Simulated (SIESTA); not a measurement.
# Worked example: self-consistent single point of Ba (Im-3m, 1 atom in the cell) in SIESTA

Level of theory: GGA PBE, numerical atomic orbitals TZP, PseudoDojo PBE standard norm-conserving potentials (rewritten from UPF to PSML) (SIESTA).

Input as run:

```
# files in the folder: Ba.psml (PseudoDojo PBE standard)
SystemName  Ba
SystemLabel siesta

NumberOfAtoms                1
NumberOfSpecies              1
%block ChemicalSpeciesLabel
  1 56 Ba
%endblock ChemicalSpeciesLabel
LatticeConstant              4.325710 Ang
%block LatticeVectors
    -0.577350308    0.577350308    0.577350308
     0.577350308   -0.577350308    0.577350308
     0.577350308    0.577350308   -0.577350308
%endblock LatticeVectors
AtomicCoordinatesFormat      Bohr
%block AtomicCoordinatesAndAtomicSpecies
     0.000000000    0.000000000    0.000000000  1
%endblock AtomicCoordinatesAndAtomicSpecies

XC.functional                GGA
XC.authors                   PBE
PAO.BasisSize                TZP
PAO.EnergyShift              0.01 Ry
MeshCutoff                   350 Ry
%block kgrid.MonkhorstPack
    9   0   0  0.0
    0   9   0  0.0
    0   0   9  0.0
%endblock kgrid.MonkhorstPack
OccupationFunction           MP
OccupationMPOrder            0
ElectronicTemperature        0.1 eV

MaxSCFIterations             150
SCF.Mixer.Method             Pulay
SCF.Mixer.Weight             0.1
SCF.Mixer.History            8
SCF.DM.Tolerance             1.0E-04
Diag.ParallelOverK           true
WriteForces                  true
```

The program printed (abridged):

```
reinit: Reading from file input.fdf

reinit: System Name: Ba
reinit: System Label: siesta

coor:   Atomic-coordinates input format  =     Cartesian coordinates
coor:                                            (in Bohr units)

siesta: Atomic coordinates (Bohr) and species
siesta:      0.00000   0.00000   0.00000  1        1

siesta: System type = bulk

initatomlists: Number of atoms, orbitals, and projectors:      1    10    18

siesta: ******************** Simulation parameters ****************************
redata: Spin configuration                          = none
redata: Time-Reversal Symmetry                      = T
redata: Number of Atomic Species                    =        1
redata: Mesh Cutoff                                 =   350.0000 Ry
redata: Net charge of the system                    =     0.0000 |e|
redata: Min. number of SCF Iter                     =        0
redata: Max. number of SCF Iter                     =      150
redata: SCF convergence failure will abort job
redata: SCF mix quantity                            = Hamiltonian
redata: Mix DM or H after convergence               =   F
redata: Recompute H after scf cycle                 =   F
redata: Mix DM in first SCF step                    =   T
redata: No kicks to SCF
redata: DM Mixing Weight for Kicks                  =     0.5000
redata: Require Harris convergence for SCF          =   F
redata: Harris energy tolerance for SCF             =     0.000100 eV
redata: Require DM convergence for SCF              =   T
redata: DM tolerance for SCF                        =     0.000100
redata: Require EDM convergence for SCF             =   F
redata: EDM tolerance for SCF                       =     0.001000 eV
redata: Require H convergence for SCF               =   T
redata: Hamiltonian tolerance for SCF               =     0.001000 eV
redata: Require (free) Energy convergence for SCF   =   F
redata: (free) Energy tolerance for SCF             =     0.000100 eV
redata: Using DFT-D3 dispersion                     =   F
redata: Using Saved Data (generic)                  =   F
redata: Method of Calculation                       = Diagonalization
redata: Electronic Temperature                      =  1160.4518 K
redata: Number of TDED substeps                     =        3
redata: Dynamics option                             = Single-point calculation
redata: Save all siesta data in one NC              =   F
redata: ***********************************************************************

%block SCF.Mixers
  Pulay
%endblock SCF.Mixers

%block SCF.Mixer.Pulay
  # Mixing method
  method pulay
  variant stable

  # Mixing options
  weight 0.1000
  weight.linear 0.1000
  history 8
%endblock SCF.Mixer.Pulay

DM_history_depth set to one: no extrapolation allowed by default for geometry relaxation
Size of DM history Fstack: 1
Total number of electrons:    10.000000
Total ionic charge:    10.000000

* ProcessorY, Blocksize:    1  11

* Orbital distribution balance (max,min):    10    10

 Kpoints in:          405 . Kpoints trimmed:          365

siesta: k-grid: Number of k-points = 365
siesta: k-points from Monkhorst-Pack grid
siesta: k-cutoff (effective) =    19.466 Ang
siesta: k-point supercell and displacements
siesta: k-grid:     9     0     0      0.000
siesta: k-grid:     0     9     0      0.000
siesta: k-grid:     0     0     9      0.000

diag: Algorithm                                     = D&C
diag: Parallel over k                               =   F
diag: Use parallel 2D distribution                  =   F
diag: Parallel block-size                           = 11
diag: Parallel distribution                         =     1 x     1
diag: Used triangular part                          = Lower
diag: Absolute tolerance                            =  0.100E-15
diag: Orthogonalization factor                      =  0.100E-05
diag: Memory factor                                 =  1.0000

superc: Internal auxiliary supercell:     5 x     5 x     5  =     125
superc: Number of atoms, orbitals, and projectors:    125   1250   2250

                        Single-point calculation

superc: Internal auxiliary supercell:     5 x     5 x     5  =     125
superc: Number of atoms, orbitals, and projectors:    125   1250   2250

outcell: Unit cell vectors (Ang):
       -2.497450    2.497450    2.497450
        2.497450   -2.497450    2.497450
        2.497450    2.497450   -2.497450

outcell: Cell vector modules (Ang)   :    4.325710    4.325710    4.325710
outcell: Cell angles (23,13,12) (deg):    109.4712    109.4712    109.4712
outcell: Cell volume (Ang**3)        :     62.3089
new_DM -- step:     1
Initializing Density Matrix...

Attempting to read DM from file... Failed...
DM filled with atomic data:

InitMesh: MESH = 40 x 40 x 40 = 64000
InitMesh: Mesh cutoff (required, used) =   350.000   354.485 Ry

stepf: Methfessel-Paxton step function
       Using Hermite-Gauss polynomials of order  0

        iscf     Eharris(eV)        E_KS(eV)     FreeEng(eV)     dDmax    Ef(eV) dHmax(eV)
   scf:    1     -756.956003     -759.904934     -759.912695  0.751161 -2.281817  1.755317
   scf:    2     -759.933758     -759.919448     -759.927097  0.017824 -2.295837  1.533286
   scf:    3     -760.001399     -759.964705     -759.971734  0.105381 -2.384557  0.019810
   scf:    4     -759.964180     -759.964481     -759.971433  0.008790 -2.399013  0.132731
   scf:    5     -759.964988     -759.964762     -759.971748  0.009733 -2.394070  0.005662
   scf:    6     -759.964761     -759.964762     -759.971749  0.000572 -2.393803  0.001856
mix: Pulay -- inversion failed, > SVD [rank/size] 3 / 5
   scf:    7     -759.964762     -759.964762     -759.971749  0.000118 -2.393869  0.000262
mix: Pulay -- inversion failed, > SVD [rank/size] 3 / 6
   scf:    8     -759.964762     -759.964762     -759.971749  0.000018 -2.393877  0.000028

SCF Convergence by DM+H criterion
max |DM_out - DM_in|         :     0.0000177961
max |H_out - H_in|      (eV) :     0.0000284341
SCF cycle converged after 8 iterations

Using DM_out to compute the final energy and forces

siesta: E_KS(eV) =             -759.9648

siesta: E_KS - E_eggbox =      -759.9648

siesta: Atomic forces (eV/Ang):
     1    0.000000   -0.000000    0.000000
   Tot    0.000000   -0.000000    0.000000
   Max    0.000000
   Res    0.000000    sqrt( Sum f_i^2 / 3N )
   Max    0.000000    constrained

Stress tensor Voigt[x,y,z,yz,xz,xy] (kbar):      -59.80      -59.80      -59.80        0.00        0.00        0.00
(Free)E + p*V (eV/cell)     -757.6463
Target enthalpy (eV/cell)     -759.9717

siesta: Program's energy decomposition (eV):
siesta: Ebs     =      -182.674825
siesta: Eions   =      1211.044012
siesta: Ena     =       335.719674
siesta: Ekin    =       176.220063
siesta: Enl     =       103.850373
siesta: Eso     =         0.000000
siesta: Edftu   =         0.000000
siesta: DEna    =        11.919739
siesta: DUscf   =         0.221676
siesta: DUext   =         0.000000
siesta: Ex      =      -161.220267
siesta: Ec      =       -15.632007
siesta: Exc     =      -176.852275
siesta: Eharris =      -759.964762
siesta: Etot    =      -759.964762
siesta: FreeEng =      -759.971749

siesta: Stress tensor (static) (eV/Ang**3):
siesta:    -0.037322    0.000000    0.000000
siesta:     0.000000   -0.037322    0.000000
siesta:     0.000000    0.000000   -0.037322

siesta: Cell volume =         62.308945 Ang**3

siesta: Pressure (static):
siesta:                Solid            Molecule  Units
siesta:           0.00040649          0.00040649  Ry/Bohr**3
siesta:           0.03732183          0.03732183  eV/Ang**3
siesta:          59.79615915         59.79615915  kBar
```

The run converged in 8 iterations.

The starting cell has typed, rounded lattice constants, without a prior relaxation at this level. Its lattice was rescaled by up to half a per cent. Values carry the incompleteness of an atom-centred basis. The 10 orbitals are of s and p type only: the automatic TZP basis has no 5d functions, which matter for barium's bonding. The cell is close to the measured one, so the pressure of about 6 GPa is an artefact of this level, probably of the missing d functions, and doesn't mean that real barium is compressed at this volume.
